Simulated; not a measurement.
Model: beta-cristobalite SiO2(111) with single silanols, 2x2 cell, lowest Si atoms H-capped and held; cell 10.3 x 10.3 Å at 60°; in-plane lattice constant set by hand; about 7 Å thick over the host's atoms, 24 atoms held. Level of theory: PBE-D3(BJ) (plane waves to 420 eV, PAW). Sampling: 1x1x1 k points. The slab states were run without spin polarisation. Results hold for this slab, coverage and mesh. Each barrier is the saddle point's height over the relaxed start (climbing-image NEB, finished by a saddle search where needed); no vibrational corrections are included. The saddle order is not shown. The ends were relaxed from one prepared geometry each.

Elementary step: the surface fragment of Si2Cl6 exchanges a second ligand with a neighbouring O-H group. It starts from the surface left by an earlier step (Si2Cl6 exchanges a ligand with a surface O-H group and HCl forms), after HCl has left. Bonds to break: O(48)-H(49), Si(a0)-Cl(a6). Bonds to form or keep: O(48)-Si(a0), H(49)-Cl(a6).

Relaxed start, atoms near the reaction:

```
atom     x (Å)   y (Å)   z (Å)
------  ------  ------  ------
Si(0)   -0.067   0.091   7.626
Si(4)    2.260   4.564   7.625
Si(5)   -0.331  -2.879   6.612
Si(9)   -2.659   1.575   6.602
Si(12)  -2.926   4.554   7.575
O(16)   -0.113  -1.270   6.728
O(17)    1.397   0.799   7.503
O(18)   -1.169   1.186   7.119
O(27)   -1.826  -3.262   7.116
O(28)    0.778   5.237   7.507
O(29)    0.769  -3.703   7.493
O(34)   -3.764   0.796   7.507
O(36)   -2.843   3.198   6.683
O(41)   -1.805   5.640   7.146
O(48)   -0.351  -0.369   9.169
H(49)   -0.492   0.345   9.811
O(50)   -2.706   4.114   9.138
O(52)    2.552   4.127   9.177
H(53)    2.493   4.830   9.839
Si(a0)  -2.097   3.861  10.601
Si(a1)  -3.553   2.398  11.727
Cl(a2)  -2.954   0.454  11.443
Cl(a3)  -3.626   2.793  13.734
Cl(a4)  -5.444   2.595  10.928
Cl(a6)  -0.252   2.950  10.488
Cl(a7)  -1.888   5.622  11.620
```

Question: Predict the barrier and the reaction energy of this step.

Answer: Barrier 2.29 eV forward and 1.04 eV back, reaction energy +1.25 eV (the top comes from a saddle search started at the highest image of an unfinished band).

Question: How long are the bonds that change, at the top of the path?

Answer: 
```json
[
 {"pair": "O(48)-H(49)", "start (Å)": "0.97", "top (Å)": "1.03", "end (Å)": "2.97"},
 {"pair": "O(48)-Si(a0)", "start (Å)": "4.80", "top (Å)": "1.98", "end (Å)": "1.65"},
 {"pair": "H(49)-Cl(a6)", "start (Å)": "2.70", "top (Å)": "1.84", "end (Å)": "1.30"},
 {"pair": "Si(a0)-Cl(a6)", "start (Å)": "2.06", "top (Å)": "2.46", "end (Å)": "4.46"}
]
```

The cristobalite slab is an idealised model of a hydroxylated silica surface, not a relaxed bulk phase.
